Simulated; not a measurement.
The parent structure is AlAs in the zinc blende structure (space group F-43m, No. 216).

```
AlAs
1.0
    0.00000     2.86406     2.86406
    2.86406     0.00000     2.86406
    2.86406     2.86406     0.00000
As Al
1 1
Direct
  0.75000   0.75000   0.75000
  0.00000   0.00000   0.00000
```

Cartesian axes are those of the cell as printed.

Calculations: DFT with PBE, PAW potentials and a 420 eV plane-wave cutoff, no SOC, earlier PAW set.

Strains are applied to the cell and any free atomic positions relax; under biaxial strain the out-of-plane vector relaxes too.

One change was made to it. Results:

```tsv
quantity	base	after
smallest direct gap	1.78 eV	1.72 eV
band gap	1.50 eV	1.44 eV
```

### Question
Name the change that was made.
(A) biaxial strain +3.74 %, plane normal [001], relaxed out of plane
(B) isotropic strain −1.79 %
(C) tensor shear ε_yz = −0.72 %
(D) tensor shear ε_xy = −1.81 %

### Answer
C, tensor shear ε_yz = −0.72 %. For comparison, the smallest direct gap in the other runs: biaxial strain +3.74 %, plane normal [001], relaxed out of plane gives 1.25 eV; tensor shear ε_xy = −1.81 % gives 1.60 eV; isotropic strain −1.79 % gives 2.21 eV.

Whether these cells are dynamically stable was not tested.
